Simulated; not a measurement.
**Point defect As interstitial in TaAs (I4_1md)**

The numbers are results of PBE, PAW (plane waves to 420 eV), not measurements. Details: 72-site cell; 4×4×3 shifted k-points; start: void with 3As nearest; no spin–orbit coupling; energies good to tenths of an eV; the relaxation kept the symmetry of the starting site; relaxed from one start, so a lower configuration may exist; flagged in the runs: a host that isn't quite at rest in this cell.

Neighbours after relaxation, in Å: of the As atom: As 2.41, As 2.43, As 2.43, Ta 2.55, Ta 2.55, Ta 2.66, Ta 2.66, Ta 2.66 (the shell may go on).

Formation energies E_f are those of the neutral cell. Chemical conditions: As-rich (Δμ(As) = 0.00 eV; only phases computed here count, gases as isolated molecules at 0 K); Ta-rich (Δμ(As) = -1.09 eV; only phases computed here count, gases as isolated molecules at 0 K). Reference phases: As: rhombohedral As.

The name describes the start; the neighbours show where the atoms ended.

| charge | moment (μB) | largest move off a lattice site (Å) | E_f, As-rich (eV) | E_f, Ta-rich (eV) |
|---|---|---|---|---|
| 0 | not spin-polarised | 0.48 | 6.31 | 7.41 |

Flagged in the runs: a host that isn't quite at rest in this cell.
